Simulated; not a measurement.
Start of a relaxation of NiGe (0 0 1) on Si0.875Ge0.125, ordered (0 0 1), P on 4 of 4 substrate sites at each interface (film strained to the substrate, started from cuts of the bulks and a machine-learned relaxation; slabs Ge4Si32P8 and Ni18Ge24, which can lie off the formulas), prepared with a machine-learned potential:

```xyz
86
Lattice="5.5003 0.0000 0.0008 5.5003 11.0007 -0.0319 0.0050 3.5797 25.6658" Properties=species:S:1:pos:R:3 pbc="T T T"
Ge     5.4544    10.9253     4.5945
Ge     5.4498     5.4121     4.6128
Si     2.7286     2.6740     4.6106
Si     8.2057     8.1719     4.6183
P      4.2111     1.1053     0.6283
P      3.8779     7.0021     0.6348
P      6.8446     4.0611     0.5956
P      6.8805     9.2958     0.5158
Si     8.1544    10.8331     1.8214
Si     2.6946     5.4227     1.8725
Si     5.5129     2.6174     1.9028
Si     5.4670     8.1579     1.8823
Si     1.3837     1.2756     3.2372
Si     6.8454     6.7987     3.2416
Si     4.0887     4.0058     3.1942
Si     9.5492     9.5249     3.2126
Ge     5.4333    10.9921    10.1027
Ge     5.4530     5.4888    10.1420
Si     2.6809     2.7584    10.1213
Si     8.1904     8.2358    10.0958
Si     4.0738     1.3296     6.0164
Si     4.0696     6.8238     6.0072
Si     6.8594     4.0408     6.0051
Si     6.8450     9.5472     5.9938
Si     8.1993    10.9591     7.3466
Si     2.7073     5.4495     7.3668
Si     5.4546     2.7064     7.3751
Si     5.4512     8.2025     7.3589
Si     1.3411     1.3653     8.7376
Si     6.8405     6.8485     8.7233
Si     4.0695     4.0858     8.7387
Si     9.5590     9.5832     8.7085
Si     9.5270    12.4197    11.4658
Si     4.0587     6.9352    11.5001
Si     1.3518     4.1137    11.5493
Si     6.8214     9.5845    11.4781
Si     8.1742    11.0178    12.7966
Si     2.7179     5.5570    12.8337
Si     5.4048     2.7555    12.8695
Si     5.3674     8.3389    12.8728
P      6.6120    12.1952    14.0650
P      6.9107     7.0443    14.1133
P      4.0800     4.1508    14.1463
P      4.1543     9.9411    14.1416
Ni     3.7262     5.8788    17.3383
Ni     3.8545     9.5896    17.0028
Ni     9.3603    13.0596    17.1173
Ni     6.4879     5.9974    18.0933
Ni     6.5841     9.5693    17.2930
Ni     6.5407    13.3522    17.3094
Ge     4.6924     5.8465    19.5702
Ge     4.9115     9.6632    19.1994
Ge    10.5429    13.1539    19.2289
Ge     2.6083     7.8360    18.2753
Ge     7.9541    11.3959    18.1190
Ge     2.6185     3.9233    18.3356
Ge     5.2051     7.6178    16.6833
Ge     5.3382    11.3546    16.3020
Ge     5.1136     4.1183    16.5568
Ge     1.8403     5.5613    15.9855
Ge     7.8025     8.9806    15.3784
Ge     2.4996     2.5773    15.3932
Ni     3.7066     5.8531    22.3426
Ni     3.7841     9.4794    23.0615
Ni     9.2965    13.2462    22.9651
Ni     3.6688     7.8433    20.4696
Ni     9.2075    11.4777    20.2535
Ni     3.6501     3.8596    20.5321
Ni     6.4180     7.9793    19.9025
Ni     6.4618    11.3367    20.0530
Ni     0.8916     4.0030    19.9112
Ni     6.4784     5.9434    23.0719
Ni     6.6089     9.7633    23.2341
Ni     6.5669    13.1869    23.3170
Ge     4.6050     6.2015    24.4400
Ge     5.2640     9.2171    24.9980
Ge    10.4900    13.7614    24.9205
Ge     2.3862     7.6981    23.8441
Ge     8.0914    11.4609    24.0367
Ge     2.4248     4.1622    23.6756
Ge     5.3552     7.8913    22.0804
Ge     5.1715    11.3828    22.1763
Ge     5.3591     4.0034    22.1184
Ge     1.9448     5.9845    20.8270
Ge     7.8020     9.6833    21.1248
Ge     7.6218    13.1553    21.1030
```

All values below come from PBE (plane waves to 420 eV, PAW). No spin–orbit coupling; the runs are not spin-polarised. Its k-point mesh 5×3×1, Fermi–Dirac width 0.05 eV.

Held fixed: cell quantities a, b, gamma; free forces relaxed under 0.04 eV/Å.

### Question
What does it relax into, and how much energy is released?

### Answer
The energy falls by 3.776 eV, and the end has space group P1.

```xyz
86
Lattice="5.5003 0.0000 -0.0007 5.5003 10.9977 -0.2593 -0.0017 3.0510 25.5092" Properties=species:S:1:pos:R:3 pbc="T T T"
Ge     5.4208    10.7794     4.2300
Ge     5.4781     5.3098     4.5459
Si     2.7428     2.4783     4.4699
Si     8.1588     7.9809     4.5181
P      4.0870     1.8832     0.3745
P      3.9346     6.6325     0.4319
P      7.0192     4.0030     0.4842
P      6.2907     9.3557     0.1968
Si     7.9690    10.3440     1.4924
Si     2.7815     5.2560     1.8601
Si     5.6805     2.6534     1.7842
Si     5.3486     7.9262     1.7079
Si     1.4220     1.0757     3.0400
Si     6.8350     6.6551     3.0852
Si     4.1824     3.8638     3.1673
Si     9.4228     9.2608     3.0318
Ge     5.4119    10.9175     9.7423
Ge     5.4880     5.4190    10.0569
Si     2.7307     2.5904     9.9528
Si     8.1672     8.1184     9.9998
Si     4.0727     1.1809     5.9341
Si     4.0552     6.6788     5.9110
Si     6.9018     3.8927     5.8642
Si     6.7625     9.4187     5.7507
Si     8.1822    10.8020     7.0435
Si     2.7209     5.2935     7.2695
Si     5.4738     2.5997     7.2372
Si     5.4297     8.0896     7.2091
Si     1.3417     1.2497     8.5980
Si     6.8525     6.7435     8.5752
Si     4.1240     3.9710     8.6405
Si     9.4845     9.4446     8.5035
Si     9.5404    12.2867    11.1650
Si     4.1120     6.8649    11.4657
Si     1.4745     3.9845    11.3435
Si     6.7149     9.5848    11.2209
Si     8.0982    10.9655    12.5406
Si     2.9273     5.2471    12.7283
Si     5.5307     2.6405    12.6522
Si     5.2192     8.5484    12.7576
P      6.6700    12.2457    13.8157
P      6.8252     6.0085    14.1310
P      4.2851     3.9106    14.0311
P      3.5512     9.5490    14.0559
Ni     3.6234     5.6288    17.6850
Ni     3.8530     9.9080    16.3143
Ni     9.3618    12.7776    16.9088
Ni     6.4517     5.0759    18.1170
Ni     6.5179     9.1889    16.7101
Ni     6.4891    13.1776    17.5056
Ge     4.6868     5.0670    19.7899
Ge     4.8939     9.4521    18.5719
Ge    10.3935    12.7764    19.1729
Ge     2.8948     7.9382    17.4486
Ge     7.8716    11.1186    17.7455
Ge     2.7780     3.4181    18.7014
Ge     5.4439     7.0184    16.8764
Ge     5.6514    11.3995    16.0407
Ge     4.9864     3.8368    16.6631
Ge     2.0973     4.9149    16.0304
Ge     6.9337     8.3386    14.5199
Ge     2.7144     2.5841    15.3074
Ni     3.7022     5.8682    21.8908
Ni     3.7391     8.7646    22.2444
Ni     9.2642    12.7547    23.0461
Ni     3.7261     7.4617    19.7046
Ni     9.2376    10.9143    20.0958
Ni     3.7538     3.2228    21.0108
Ni     6.5091     7.7189    18.9988
Ni     6.4852    11.0308    19.6592
Ni     0.9749     3.4809    20.3060
Ni     6.3749     5.3131    22.3225
Ni     6.6122     9.1665    22.8397
Ni     6.5995    12.0376    23.4444
Ge     4.8504     6.0249    23.9789
Ge     5.4628     8.3585    24.6960
Ge     9.6794    13.6032    25.2377
Ge     2.2352     7.1079    23.3480
Ge     8.3989    10.5419    23.7127
Ge     2.6972     3.9306    23.1367
Ge     5.5301     7.5253    21.3084
Ge     5.1218    10.8270    22.0093
Ge     5.6418     3.0065    22.5611
Ge     1.9369     5.8752    20.2201
Ge     7.6453     9.1666    20.5754
Ge     7.6413    12.4886    21.1854
```
